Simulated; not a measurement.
Take CdF2 in the fluorite structure (space group Fm-3m, No. 225; a = 5.4815 Å) as the base. Axes: x, y, z lie along the cube axes.

Method: PBE/PAW, no spin-orbit coupling.

Modification: an isotropic linear strain of +2.00 %, atoms relaxed at fixed cell.

Predict the stress tensor and what it implies for the stiffness.

Stress of the strained cell less that of the base (GPa, compression positive):
```
  -4.82    0.00    0.00
   0.00   -4.82    0.00
   0.00    0.00   -4.82
```

Then B = −ΔP/(ΔV/V₀) with ΔV/V₀ = 0.0612 gives secant stiffness values (nonlinear terms included at this strain): B ≈ 79 GPa.

As a check, the harmonic strain energy −½ V₀ Δσ:ε is 12 meV/atom; the computed energy rise is 13 meV/atom.

Stability against distortions was not tested.
